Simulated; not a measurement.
Starting structure for a constructed model of the (111) surface of fcc Al, a layer of Nb in place of the third plane (bottom of the slab: a bare face, its two planes held).

```xyz
6
Lattice="2.8581 0.0000 0.0000 -1.4290 2.4752 0.0000 0.0000 0.0000 28.5000" Properties=species:S:1:pos:R:3 pbc="T T T"
Al     0.0000     1.6501     8.1579
Al     1.4290     0.8251    10.4916
Al     0.0000     0.0000    12.8252
Nb     0.0000     1.6501    15.4168
Al     1.4290     0.8251    18.0084
Al     0.0000     0.0000    20.3421
```

Calculation: PBE (plane waves to 420 eV, PAW).

Slab: 6 atoms, 12.2 Å thick at the start with caps and adatoms (thin: gaps and levels are the slab's own); k 15x15x1, smearing 0.1 eV, dipole-corrected; 2 atoms held, the rest relaxed; start symmetry kept, larger cells not searched; no spin, no spin-orbit, no U. Held atoms (counted from 1): 1, 2.

**Question.** Which atoms move most when this structure relaxes, how far, and what energy is gained?

**Answer.** the energy falls by 0.30 eV. In PBE it is, or lies within 0.01 eV a 1x1 cell of, the lowest of the 2 structures of its composition computed so far; larger cells were not tried. Moves over a fifth of the largest (Å, atoms counted from 1):

| atom | Δx | Δy | Δz |
|---|---|---|---|
| Al5 | 0.00 | 0.00 | -0.59 |
| Al6 | 0.00 | 0.00 | -0.56 |
| Nb4 | 0.00 | 0.00 | -0.34 |

Path of the relaxation:

```tsv
step	E − E_final (eV)	largest force component (eV/Å)
1	0.304	0.841
2	0.125	0.256
3	0.045	0.176
4	0.004	0.061
5	0.000	0.061
6	0.000	0.005
7	0.000	0.005
```
